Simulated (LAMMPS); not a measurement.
Pressure dependence of KBr (rock salt) at 600 K, from the crystal.

Method: classical MD, rigid Lennard-Jones ions of Joung and Cheatham, J. Phys. Chem. B 112, 9020 (2008), set for SPC/E water, PPPM sums, 10 Å cutoff with tail terms (LAMMPS).

| P (GPa) | state | volume | coordination number of Br by K |
|---|---|---|---|
| 0 | crystal; no diffusion seen in 30 ps | 38.333 ± 0.009 Å³/atom | 6.00 (counted to 4.66 Å) |
| 2 | crystal; no diffusion seen in 30 ps | 34.891 ± 0.007 Å³/atom | 6.00 (counted to 4.42 Å) |
| 5 | crystal; no diffusion seen in 30 ps | 32.188 ± 0.004 Å³/atom | 6.00 (counted to 4.30 Å) |

Caution: the potential ionic pair potential joung2008 is fitted for ions in water and for crystals near room temperature.

Caution (rows 2; 5): a run this short can hold a crystal over, or a liquid under, the potential's own melting point, which these runs don't give. It can also hold the starting structure: real KBr goes over to the CsCl structure, with eight neighbours, at about 2 GPa, so the sixfold coordination at 5 GPa is that of rock salt held over, not of the stable phase.

Estimate the isothermal bulk modulus at zero pressure. A parabola P(ln V) through the three points gives −dP/d ln V = 13 GPa at zero pressure.

States go by the mean squared displacement: a species diffuses where it passes 1.5 Å², still rises and gives D over 1e-6 cm²/s; a crystal has left its structure where atoms lie 0.35 Å off their sites on average or a cubic box changes its shape by 3 %, or the axial ratios of another lie 8 % off the starting cell's, which the potential's own relaxation can also do.

Uncertainties are statistical and leave out the potential's own error.
